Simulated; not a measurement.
Start from FeS₂ (space group Pnnm, No. 58; a = 4.431 Å, b = 5.401 Å, c = 3.379 Å; non-magnetic). Axes: x, y, z lie along a, b, c of the conventional cell.

The values are results of plane-wave PAW DFT at the r2SCAN level (unnamed code 500 eV), no spin-orbit coupling, not measurements.

Perturbation: tensor shear ε_xy = −2.93 % (engineering shear γ = -0.0586), atoms relaxed at fixed cell.

Question: What happens to the energy relative to the base and stress?

Answer: The energy goes up by 21 meV/atom; the stress (xx, yy, zz, yz, xz, xy; compression positive) amounts to (0.69, 0.93, 0.53, 0.00, 0.00, 8.58) GPa.

The cells carry an imposed strain or load. Whether these cells are dynamically stable was not tested. Seeded moments were not kept for the base. All final runs are without spin polarisation.
